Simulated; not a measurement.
Defect migration in fcc Cu: Sc-vacancy pair (Sc on one host Cu site, one Cu site vacant), neutral cell. The step: Sc and the vacancy change places (Sc-vacancy distance between ideal sites 2.57 Å throughout); the atom moves 1.93 Å along (0.00, 0.38, 0.38) of the unit cell; the moving atom starts with neighbours 4 Cu at 2.58, 2 Cu at 2.65, 4 Cu at 2.74, Cu at 2.85, 2 Cu at 3.33 Å and ends with 4 Cu at 2.58, 2 Cu at 2.65, 4 Cu at 2.74, Cu at 2.85, 2 Cu at 3.33 Å. DFT values are from the program (plane-wave PAW, 420 eV unless said) in a cell of 32 host sites, spin-restricted, static, with no finite-size correction. Forms of the defect that were not tried may lie lower. For the PBE band: the saddle point's order was not checked, and it lies on a symmetry element of the cell, where a band can be held. The 2×2×2 mesh is too coarse for this barrier: with PBE it falls from 0.31 to 0.18 eV on the 4×4×4 mesh at the same geometries. The r2SCAN value, also on the 2×2×2 mesh, should be compared only with PBE on that mesh and not taken as a converged barrier.

| Level | Forward barrier (eV) | Cost of the band or of the saddle's single point |
|---|---|---|
| CHGNet universal potential (has no charge state), its own band | 0.21 | - |
| PBE, a 2×2×2 k-point mesh shifted by half a step, band relaxed | 0.31 | about 20 core-minutes (a rough figure) |
| PBE, a 4×4×4 k-point mesh shifted by half a step, same geometries | 0.18 | roughly 9 core-minutes |
| r2SCAN at 500 eV, a 2×2×2 k-point mesh shifted by half a step, same geometries | 0.31 | very roughly 3 core-minutes |

The program is a first-principles code.
